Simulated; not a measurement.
**How the band gap of ZrSeS (P3m1, No. 156, 3 atoms in the cell; start mp-1215215) moves with the method**

No measured value is used here.

```tsv
level (code)	value (eV)	cell (Å³/atom)
LDA	0.32	23.08
PBEsol+SOC	0.24 (indirect)	23.08
r²SCAN+SOC	0.61 (indirect)	23.08
r²SCAN+rVV10	0.91	24.23
dielectric-dependent PBEsol hybrid	0.72	23.08
HSE06+SOC	[?]	23.08
PBE0	[?]	23.08
r²SCAN0	1.95	23.08
```

Question: Some entries are withheld; supply them.

Answer: 
- HSE06+SOC, value (eV): 0.96 (indirect)
- PBE0, value (eV): 1.72

Computed values are for a static lattice. Levels without +SOC have no spin–orbit coupling; where heavier elements are present it shifts gaps, mostly down, and can invert bands.  The dielectric-dependent PBEsol hybrid took an exact-exchange fraction of 0.076 (1/ε∞ as computed). Values are at the PBE-D3(BJ) cell; r²SCAN+rVV10 at the level's own equilibrium cell. Cutoffs and k meshes differ between the levels. The program's density-functional and Hartree–Fock values are scalar-relativistic unless marked +SOC, with PAW data made under PBE.

A start named mp-… is a Materials Project structure, which need not be a measured phase.
